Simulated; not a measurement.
Electronic density of states of amorphous In₂₄O₃₇Zn, density 6.43 g/cm³, on a 2×2×2 Γ-centred mesh with a Gaussian width of 0.1 eV; energies count from the Fermi level, whose place inside the gap is arbitrary. Cell and mesh are small, so fine structure isn't converged. Calculation: PBE, scalar-relativistic without spin-orbit coupling (plane waves to 420 eV, PAW). Sampling: a 2×2×2 Γ-centred mesh; Fermi-Dirac width 0.02 eV; no spin polarisation. At PBE the levels at the filled edge of the gap are localised (band-tail or defect states). The lowest conduction band is steep: its minimum on the mesh is at Γ, just above the Fermi level, and at the other mesh points it lies more than 1 eV higher. The empty stretch from 0.3 to 1.2 eV in the curve is therefore an artefact of the coarse mesh and no gap; the band runs through it between the mesh points.

The cell was made by melting and quenching with the CHGNet potential and then relaxed with DFT. O atoms were pushed apart under 1.9 Å during the dynamics, to hinder bonds among them. The hot cell started wider than the set density and was brought back towards it in steps. It is the lowest in DFT energy of 2 quenches. It is a model cell: composition and starting density were chosen by hand, and all elements were melted together. No dispersion term was used. Its density started from a set value of 6.47 and ended at 6.43 g/cm³. Cooling (nominally 330 K/ps over its main leg) ran many orders faster than in experiment, which tends to leave more defects and strain. Values belong to this one cell and scatter from quench to quench. The volume was free in the relaxation, at fixed shape. Stress components on the final sampling reach 1.5 GPa.

```
E - EF (eV)  states/(eV atom)
-----------  ----------------
-12.00                   0.70
-11.90                   0.66
-11.80                   0.61
-11.70                   0.47
-11.60                   0.39
-11.50                   0.25
-11.40                   0.08
-11.30                   0.01
-11.20                   0.00
-11.10                   0.00
-11.00                   0.00
-10.90                   0.00
-10.80                   0.00
-10.70                   0.00
-10.60                   0.00
-10.50                   0.00
-10.40                   0.00
-10.30                   0.00
-10.20                   0.00
-10.10                   0.00
-10.00                   0.00
-9.90                    0.00
-9.80                    0.00
-9.70                    0.00
-9.60                    0.00
-9.50                    0.00
-9.40                    0.00
-9.30                    0.00
-9.20                    0.00
-9.10                    0.00
-9.00                    0.00
-8.90                    0.00
-8.80                    0.00
-8.70                    0.00
-8.60                    0.00
-8.50                    0.00
-8.40                    0.00
-8.30                    0.00
-8.20                    0.00
-8.10                    0.00
-8.00                    0.00
-7.90                    0.00
-7.80                    0.00
-7.70                    0.00
-7.60                    0.00
-7.50                    0.00
-7.40                    0.00
-7.30                    0.00
-7.20                    0.00
-7.10                    0.00
-7.00                    0.00
-6.90                    0.00
-6.80                    0.00
-6.70                    0.00
-6.60                    0.00
-6.50                    0.00
-6.40                    0.00
-6.30                    0.00
-6.20                    0.00
-6.10                    0.01
-6.00                    0.11
-5.90                    0.23
-5.80                    0.31
-5.70                    0.39
-5.60                    0.44
-5.50                    0.49
-5.40                    0.51
-5.30                    0.48
-5.20                    0.47
-5.10                    0.50
-5.00                    0.47
-4.90                    0.41
-4.80                    0.47
-4.70                    0.54
-4.60                    0.52
-4.50                    0.57
-4.40                    0.58
-4.30                    0.46
-4.20                    0.39
-4.10                    0.36
-4.00                    0.37
-3.90                    0.45
-3.80                    0.57
-3.70                    0.59
-3.60                    0.54
-3.50                    0.57
-3.40                    0.63
-3.30                    0.66
-3.20                    0.62
-3.10                    0.60
-3.00                    0.64
-2.90                    0.67
-2.80                    0.66
-2.70                    0.66
-2.60                    0.69
-2.50                    0.67
-2.40                    0.71
-2.30                    0.76
-2.20                    0.76
-2.10                    0.77
-2.00                    0.81
-1.90                    0.78
-1.80                    0.79
-1.70                    0.85
-1.60                    0.88
-1.50                    0.92
-1.40                    0.93
-1.30                    0.87
-1.20                    0.86
-1.10                    0.92
-1.00                    1.02
-0.90                    1.12
-0.80                    1.09
-0.70                    0.96
-0.60                    0.86
-0.50                    0.75
-0.40                    0.56
-0.30                    0.49
-0.20                    0.41
-0.10                    0.19
0.00                     0.03
0.10                     0.02
0.20                     0.01
0.30                     0.00
0.40                     0.00
0.50                     0.00
0.60                     0.00
0.70                     0.00
0.80                     0.00
0.90                     0.00
1.00                     0.00
1.10                     0.00
1.20                     0.00
1.30                     0.02
1.40                     0.05
1.50                     0.08
1.60                     0.07
1.70                     0.02
1.80                     0.00
1.90                     0.01
2.00                     0.05
2.10                     0.08
2.20                     0.10
2.30                     0.11
2.40                     0.10
2.50                     0.08
2.60                     0.04
2.70                     0.03
2.80                     0.05
2.90                     0.06
3.00                     0.08
3.10                     0.10
3.20                     0.11
3.30                     0.09
3.40                     0.11
3.50                     0.20
3.60                     0.26
3.70                     0.25
3.80                     0.25
3.90                     0.24
4.00                     0.20
4.10                     0.20
4.20                     0.26
4.30                     0.28
4.40                     0.29
4.50                     0.33
4.60                     0.34
4.70                     0.32
4.80                     0.29
4.90                     0.38
5.00                     0.41
5.10                     0.32
5.20                     0.28
5.30                     0.25
5.40                     0.27
5.50                     0.31
5.60                     0.30
5.70                     0.25
5.80                     0.15
5.90                     0.21
6.00                     0.27
6.10                     0.27
6.20                     0.26
6.30                     0.28
6.40                     0.30
6.50                     0.27
6.60                     0.25
6.70                     0.28
6.80                     0.33
6.90                     0.32
7.00                     0.33
7.10                     0.35
7.20                     0.34
7.30                     0.33
7.40                     0.28
7.50                     0.30
```

The level gap on this mesh is 0.24 eV; the broadening fills it in the curve.
